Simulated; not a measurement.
Start from LiCl in the rock salt structure (space group Fm-3m, No. 225; a = 5.150 Å). Axes: x, y, z lie along the cube axes.

The values are results of PBE/PAW, spin-orbit coupling left out, not measurements.

Base values:

The valley order is Γ 6.26 eV; L along ⟨111⟩ 6.73 eV.

Now apply this change: tensile biaxial strain of 0.83 % in the plane normal to [111], as in epitaxy on a mismatched substrate; the out-of-plane cell vector and the atoms relax.

Estimate the effect on the valley order.

The valley order (the lowest conduction-band minima on the path, energy above the VBM, named in the base's zone) becomes Γ 6.14 eV; L along [111] 6.62 eV; L along [1-11] 6.69 eV (base: Γ 6.26 eV; L along ⟨111⟩ 6.73 eV).

What happens to the energy relative to the base?

The energy increases by 0.5 meV/atom.

Estimate the effect on the valence-band top at Γ.

The valence-band top at Γ (three highest levels, from the VBM) is 0.00, -0.07, -0.07 eV.

Predict the new ratio −ε⊥/ε∥.

The ratio −ε⊥/ε∥ amounts to 0.47.

The levels and masses belong to the bands next to the band gap. Whether these cells are dynamically stable was not tested.
